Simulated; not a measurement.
Starting structure for a constructed model of the (110) surface of bcc W, a cell of two sites (a+b, b-a) surface alloy, Bi on one W site of the top plane (bottom of the slab: a bare face, its two planes held).

```yaml
crystal:
  lattice:
    - [1.83845, 2.59996, 0.00000]
    - [-3.67690, 2.59996, 0.00000]
    - [0.00000, 0.00000, 27.50000]
  atoms:
    - { symbol: W, position: [0.50000, 0.00000, 0.29607] }
    - { symbol: W, position: [0.00000, 0.50000, 0.29607] }
    - { symbol: W, position: [0.00000, 0.00000, 0.37795] }
    - { symbol: W, position: [0.50000, 0.50000, 0.37795] }
    - { symbol: W, position: [0.50000, 0.00000, 0.45982] }
    - { symbol: W, position: [0.00000, 0.50000, 0.45982] }
    - { symbol: W, position: [0.00000, 0.00000, 0.54170] }
    - { symbol: W, position: [0.50000, 0.50000, 0.54170] }
    - { symbol: W, position: [0.50000, 0.00000, 0.62358] }
    - { symbol: W, position: [0.00000, 0.50000, 0.62358] }
    - { symbol: Bi, position: [0.00000, 0.00000, 0.70393] }
    - { symbol: W, position: [0.50000, 0.50000, 0.70393] }
```

These are PBE (plane waves to 420 eV, PAW) values and carry that method's errors.

Set-up: 12 atoms, 11.2 Å thick at the start with caps and adatoms (thin: gaps and levels are the slab's own); mesh 12x8x1; 0.1 eV smearing; dipole correction on; 4 atoms held, the rest relaxed; symmetry of the start imposed; no spin, no spin-orbit, no U. Held atoms (counted from 1): 1, 2, 3, 4.

### Question
Which atoms move most when this structure relaxes, how far, and what energy is gained?

### Answer
the energy falls by 1.32 eV; Bi moves outward, away from the W plane below it. It is one candidate, not shown to be the stable structure of the face. Moves over a fifth of the largest (Å, atoms counted from 1):

```json
[
 {"atom": "Bi11", "Δx": "0.00", "Δy": "0.00", "Δz": "0.84"},
 {"atom": "W12", "Δx": "0.00", "Δy": "0.00", "Δz": "-0.22"}
]
```

Path of the relaxation:

| step | E − E_final (eV) | largest force component (eV/Å) |
|---|---|---|
| 1 | 1.322 | 4.050 |
| 2 | 0.621 | 1.704 |
| 3 | 0.243 | 1.052 |
| 4 | 0.064 | 0.479 |
| 5 | 0.004 | 0.145 |
| 6 | 0.000 | 0.048 |
| 7 | 0.000 | 0.006 |
